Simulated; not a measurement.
```xyz
40
Lattice="3.9365 0.0000 0.0000 0.0000 3.9365 0.0000 0.0000 0.0000 32.0825" Properties=species:S:1:pos:R:3 pbc="T T T"
Sr     0.0000     0.0000    -0.0163
O      1.9682     1.9682    -0.0169
Ti     1.9682     1.9682     1.9529
O      1.9682     0.0000     1.9533
O      0.0000     1.9682     1.9533
Sr     0.0000     0.0000     3.9200
O      1.9682     1.9682     3.9201
Ti     1.9682     1.9682     5.8884
O      1.9682     0.0000     5.8884
O      0.0000     1.9682     5.8884
Sr     0.0000     0.0000     7.8569
O      1.9682     1.9682     7.8568
Ti     1.9682     1.9682     9.8240
O      1.9682     0.0000     9.8236
O      0.0000     1.9682     9.8236
Sr     0.0000     0.0000    11.7932
O      1.9682     1.9682    11.7938
Ti     1.9682     1.9682    13.7543
O      1.9682     0.0000    13.7310
O      0.0000     1.9682    13.7310
Ba     0.0000     0.0000    15.7996
O      1.9682     1.9682    15.8044
Ti     1.9682     1.9682    17.8430
O      1.9682     0.0000    17.8425
O      0.0000     1.9682    17.8425
Ba     0.0000     0.0000    19.8871
O      1.9682     1.9682    19.8871
Ti     1.9682     1.9682    21.9297
O      1.9682     0.0000    21.9297
O      0.0000     1.9682    21.9297
Ba     0.0000     0.0000    23.9724
O      1.9682     1.9682    23.9724
Ti     1.9682     1.9682    26.0164
O      1.9682     0.0000    26.0169
O      0.0000     1.9682    26.0169
Ba     0.0000     0.0000    28.0598
O      1.9682     1.9682    28.0550
Ti     1.9682     1.9682    30.1051
O      1.9682     0.0000    30.1284
O      0.0000     1.9682    30.1284
```

Levels used, each named beside its values: PBE (plane waves to 420 eV, PAW); r2SCAN (plane waves to 500 eV, PAW); HSE06 (plane waves to 420 eV, PAW); HSE06 with spin-orbit coupling (plane waves to 420 eV, PAW). Geometries and values that name no level are of the first. Values not marked SOC have no spin–orbit coupling; the runs are not spin-polarised; PBE gaps are too small against experiment. Its k-point mesh 6×6×1, Fermi–Dirac width 0.01 eV. HSE06 ran on meshes of its own (4×4×1, 5×5×5, 4×4×4); its edges and gaps are taken over the mesh and over extra points off it, mostly where PBE has its edges.

### Question
This cell holds two materials in layers. Name them, and give its gap and band alignment.

### Answer
A (001) superlattice of 4 unit cells of SrTiO3 and 4 of BaTiO3 (both in the cubic perovskite type), in-plane lattice that of SrTiO3; the cell holds Sr4O24Ti8Ba4 (BaTiO3 held in this type, which need not be the stable form; untilted and non-polar, as the cell's symmetry holds it, where a distortion can lie lower). Offsets are the edge of BaTiO3 less that of SrTiO3.
- strain of bulk BaTiO3 held on this lattice, in plane and along the normal = -2.06 %, then +1.61 %
- PBE gap of the superlattice over the mesh and listed points off it = 1.79 eV
- HSE06 gap of the superlattice over the mesh and listed points off it = 3.19 eV
- r2SCAN gap of the superlattice over the mesh and listed points off it = 2.14 eV
- HSE06+SOC gap of the superlattice over the mesh and listed points off it = 3.17 eV
- valence offset, BaTiO3 less SrTiO3 (PBE) = -0.01 eV
- conduction offset, BaTiO3 less SrTiO3 (PBE) = -0.09 eV
- valence offset, BaTiO3 less SrTiO3 (HSE06 edges on the PBE line-up) = -0.02 eV
- conduction offset, BaTiO3 less SrTiO3 (HSE06 edges on the PBE line-up) = -0.13 eV
- valence offset with the HSE06 line-up = -0.03 eV
- conduction offset with the HSE06 line-up = -0.14 eV
- valence offset (r2SCAN) = -0.02 eV
- conduction offset (r2SCAN) = -0.11 eV
- valence offset (HSE06+SOC) = -0.04 eV
- conduction offset (HSE06+SOC) = -0.14 eV
